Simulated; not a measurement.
Take TlBr in the CsCl type structure (space group Pm-3m, No. 221; a = 4.053 Å) as the base. Axes: x, y, z lie along the cube axes.

Modification: a pure shear with ε_xy = ε_yx = 0.0114, atoms relaxed at fixed cell.

All numbers come from DFT with PBE, PAW potentials and a 420 eV plane-wave cutoff, spin-orbit coupling left out.

Problem. Give the band edges at the high-symmetry points of the new zone, measured from its valence-band maximum.

Solution. 
| point | valence edge (eV) | conduction edge (eV) |
|---|---|---|
| Γ | -1.04 | 6.96 |
| Y | -0.56 | 4.73 |
| C₀ | -0.56 | 4.73 |
| Σ₀ | -0.56 | 4.73 |
| Z | 0.00 | 1.99 |
| A₀ | -1.65 | 2.30 |
| E₀ | -1.65 | 2.30 |
| T | -1.65 | 2.29 |
| S | 0.00 | 1.99 |
| R | -0.56 | 4.81 |

The gap is 1.99 eV, direct at S.

With Tl present, leaving out spin-orbit coupling can change the band edges. The cells carry an imposed strain or load. Whether these cells are dynamically stable was not tested. Labels are those of the standard path for the cell's own space group.
